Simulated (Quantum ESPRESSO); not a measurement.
Short convergence ladders for PbI2 (P3m1, 6 atoms in the cell)

```xyz
6
Lattice="4.6409 0.0000 0.0000 -2.3205 4.0192 0.0000 0.0000 0.0000 14.6240" Properties=species:S:1:pos:R:3 pbc="T T T"
Pb     2.3205     1.3397     7.3635
Pb     0.0000     2.6794     0.0015
I      2.3205     1.3397    12.7426
I      0.0000     2.6794     5.4306
I      0.0000     0.0000     1.8799
I      0.0000     0.0000     9.1919
```

Base method: LDA (PZ), GBRV 1.5 ultrasoft (LDA) pseudopotentials (plane waves; Quantum ESPRESSO).

Base settings: ecutwfc = 40 Ry; ecutrho = 200 Ry; occupations = smearing; smearing = fermi-dirac; degauss = 0.00147 Ry; potentials = {Pb: pb_lda_v1.uspp.F.UPF, I: i_lda_v1.uspp.F.UPF}; K_POINTS = automatic 3 3 1 0 0 0; conv_thr = 1e-11 Ry; mixing_beta = 0.7.

The count of work is k-points × plane waves × bands × iterations; it is no time. Core times come from one kind of shared machine, to one figure; runs under 30 s give none.

**The SCF threshold**

The mesh stays at the base's, so the ladder's end is converged at best in this setting alone.

Only quantities that move along the ladder and can be compared are tabulated.

| conv_thr | pressure (GPa) | largest difference of a force vector from the last step's (eV/Å) | count of work / last | core time / last (rough) |
|---|---|---|---|---|
| 0.0073 Ry | -2.73 | 0.337 | 0.29 | 0.4 |
| 7.3e-05 Ry | -2.11 | 0.075 | 0.35 | 0.5 |
| 7.3e-07 Ry | -2.29 | 0.001 | 0.47 | 0.5 |
| 7.3e-09 Ry | -2.30 | 0.001 | 0.65 | 0.6 |
| 1e-11 Ry | -2.30 | 0.000 | 0.82 | 0.5 |
| 7.3e-12 Ry | -2.30 | 0.000 | 0.82 | 0.5 |
| 7.3e-14 Ry | -2.30 | 0.000 | 1.0 | 1 |

Coarsest conv_thr that holds the pressure within 0.1 GPa of the last step, with all finer ones: 7.3e-07 Ry; the step before is off by 0.19 GPa.

Coarsest conv_thr that holds the forces within 0.005 eV/Å of the last step, with all finer ones: 7.3e-07 Ry; the step before is off by 0.075 eV/Å.

**The width of Fermi-Dirac smearing**

The mesh stays at the base's, so the ladder's end is converged at best in this setting alone.

Only quantities that move along the ladder and can be compared are tabulated.

| degauss | free energy less the last step's (meV/atom) | pressure (GPa) | largest difference of a force vector from the last step's (eV/Å) | core time / last (rough) |
|---|---|---|---|---|
| 0.073499 Ry | -538.49 | 0.05 | 0.590 | 1 |
| 0.036749 Ry | -44.94 | -2.01 | 0.077 | 1 |
| 0.0147 Ry | -0.22 | -2.30 | 0.000 | 1 |
| 0.0073499 Ry | 0.00 | -2.30 | 0.000 | 1 |

Widest degauss that holds the free energy within 0.5 meV/atom of the last step, with all finer ones: 0.0147 Ry; the step before is off by 45 meV/atom.

Widest degauss that holds the forces within 0.01 eV/Å of the last step, with all finer ones: 0.0147 Ry; the step before is off by 0.077 eV/Å.

Widest degauss that holds the pressure within 0.2 GPa of the last step, with all finer ones: 0.0147 Ry; the step before is off by 0.29 GPa.

On the base run: the starting cell comes from a database of computed structures (which also holds hypothetical and non-ambient phases and stackings), without a prior relaxation at this level. Its lattice was rescaled by up to half a per cent. One atom was moved a little off its site on purpose.
